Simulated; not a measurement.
# Mo, pressure series

The reference is Mo in the bcc (W type) structure (space group Im-3m, No. 229; a = 3.161 Å).

Cell and atoms are relaxed at each pressure.

Calculations: PBE, no SOC.

Notes on the quantities. enthalpy: H = E + PV relative to the base's energy.

```
change                 enthalpy  shortest interatomic distance
----------------  -------------  -----------------------------
base                          –                        2.737 Å
pressure −2 GPa   -0.20 eV/atom                        2.744 Å
pressure −1 GPa   -0.10 eV/atom                        2.741 Å
pressure 1.8 GPa  +0.18 eV/atom                        2.731 Å
pressure 4.2 GPa  +0.41 eV/atom                        2.723 Å
pressure 9 GPa    +0.87 eV/atom                            [?]
pressure 18 GPa   +1.72 eV/atom                            [?]
pressure 30 GPa   +2.81 eV/atom                        2.652 Å
pressure 45 GPa   +4.13 eV/atom                        2.620 Å
pressure 60 GPa   +5.41 eV/atom                        2.592 Å
```

Problem. Some entries are withheld; estimate them.

Solution. 
- pressure 9 GPa, shortest interatomic distance: 2.708 Å
- pressure 18 GPa, shortest interatomic distance: 2.682 Å

Load acts through the strain it causes; cell and atoms are relaxed under it. No phonon test of stability was made. Competing high-pressure phases were not computed. All final runs are without spin polarisation.
